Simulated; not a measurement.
Seebeck coefficient (μV/K, mean over directions) of n-type BaO (Fm-3m) against carrier density, PBEsol, rigid bands. Computed gap 1.84 eV; densities at which minority carriers matter at this gap, or further valleys turn the trend, are left out. Conductivity mass 0.50 mₑ (harmonic mean over directions), N_c = 3.3e19 cm⁻³ at 300 K.

| electron density | 300 K | 500 K |
|---|---|---|
| 1e16 cm⁻³ | -911 | -977 |
| 1e17 cm⁻³ | -712 | -779 |
| 1e18 cm⁻³ | -514 | -580 |
| 3e18 cm⁻³ | -420 | -486 |
| 1e19 cm⁻³ | … | -383 |
| 3e19 cm⁻³ | … | … |
| 1e20 cm⁻³ | -139 | -194 |
| 3e20 cm⁻³ | -76 | -118 |
| 1e21 cm⁻³ | -36 | -59 |

Fill in the missing entries.


- 1e19 cm⁻³, 300 K: -318
- 3e19 cm⁻³, 300 K: -228
- 3e19 cm⁻³, 500 K: -290

Rigid bands with a gap fixed in temperature, one relaxation time for all states, no polarons or phonon drag, and whether or not such doping can be reached. Spin-orbit coupling is left out.
